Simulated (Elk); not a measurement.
# How far to go with the basis cutoff: In (I4/mmm, 1 atom in the cell)

```
CELL_PARAMETERS angstrom
     -1.62987     1.62987     2.48243
      1.62987    -1.62987     2.48243
      1.62987     1.62987    -2.48243
ATOMIC_POSITIONS crystal
  In 0.00000 0.00000 0.00000
```

Computed with PBE, all-electron FP-LAPW, Elk's shipped species files, APW+lo basis with extra local orbitals in Elk.

Base settings: xctype = 20; rgkmax = 7.5; stype = 3; swidth = 0.00367493 Ha; ngridk = 5 5 5; gmaxvr = 16 1/bohr; nxlo = 2; lorbcnd = true; lmaxi = 3.

The second cell is the first with its lattice scaled by 0.98.

The mesh stays at the base's, so the ladder's end is converged at best in this setting alone.

Only quantities that move along the ladder and can be compared are tabulated.

The starting cell has typed, rounded lattice constants, without a prior relaxation at this level. Its lattice was rescaled by up to half a per cent. Values depend on the basis (sphere radii, cutoffs, local orbitals), which need not be converged. Without a gap this mesh is coarse (it stands for a supercell whose shortest vector is 16 Å).

| rgkmax | free energy less the last step's (meV/atom) | energy of the compressed cell less the first (meV/atom) |
|---|---|---|
| 4.44 | 5202.90 | 41.40 |
| 4.74 | 4081.47 | 13.16 |
| 5.03 | 3006.32 | 41.72 |
| 5.3 | 2386.17 | -26.63 |
| 5.56 | 1797.41 | 11.49 |
| 5.81 | 1346.71 | 41.71 |
| 6.27 | 785.04 | 27.96 |
| 6.71 | 455.08 | 25.28 |
| 7.12 | 262.25 | 39.74 |
| 7.5 | 155.56 | 35.85 |
| 7.87 | 91.60 | 37.09 |
| 8.22 | 54.44 | 39.54 |
| 8.71 | 23.58 | 41.06 |
| 9.19 | 9.12 | 42.05 |
| 9.92 | 0.00 | 42.28 |

Coarsest rgkmax that holds the free energy within 5 meV/atom: not settled: the last two steps still differ by 9.1 meV/atom, over half the tolerance, so the ladder does not show it.

Coarsest rgkmax that holds the energy of the compressed cell less the first within 0.5 meV/atom of the last step, with all finer ones: 9.19; the step before is off by 1.2 meV/atom.
